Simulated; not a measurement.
Step by step: formation energy of ZrRu (CsCl type, Pm-3m) from the elements

We look at the formation energy of ZrRu (CsCl type, Pm-3m) from the elements. Reaction: Zr (hcp) + Ru (hcp) → ZrRu (CsCl type). Negative: the products are lower in energy. The value is per atom of the solid.

ZrRu (CsCl type, Pm-3m), 2 atoms in the cell; spin state with PBE: run without spin. Conventional cell: a = b = c = 3.2704 Å, α = β = γ = 90.00°.

Method: PAW, neutral cells at 0 K with nuclei at rest, on structures from PBE. The program runs with its PAW set soft_1. Other levels take these structures. The lattices are those relaxed with PBE, so at other levels the solids can be strained, which adds to the spread. A dispersion term (D3(BJ), or D4 for r2SCAN) was computed beside these levels and is taken off wherever the name lacks it. Space groups of crystals are read within 0.01 Å.

Total energies of the cells in eV, at zero smearing width. They compare only within one column; the weights balance every element.

```csv
cell,atoms,weight,PBE,LDA
ZrRu (CsCl type),2,+2,-10063.89710,-9837.03134
Zr (hcp),2,−1,-8367.72066,-8154.89940
Ru (hcp),2,−1,-11757.46714,-11516.58954
```

PBE: 2 × (-10063.89710) − (-8367.72066) − (-11757.46714) = -2.606 eV; dividing by 4 atoms gives -0.65 eV/atom.

LDA: 2 × (-9837.03134) − (-8154.89940) − (-11516.58954) = -2.574 eV; dividing by 4 atoms gives -0.64 eV/atom.

What follows from the PBE value: A formula unit of ZrRu has 2 atoms, so it forms with -0.6516 × 2 = -1.303 eV, or -125.7 kJ/mol at 96.485 kJ/mol per eV.
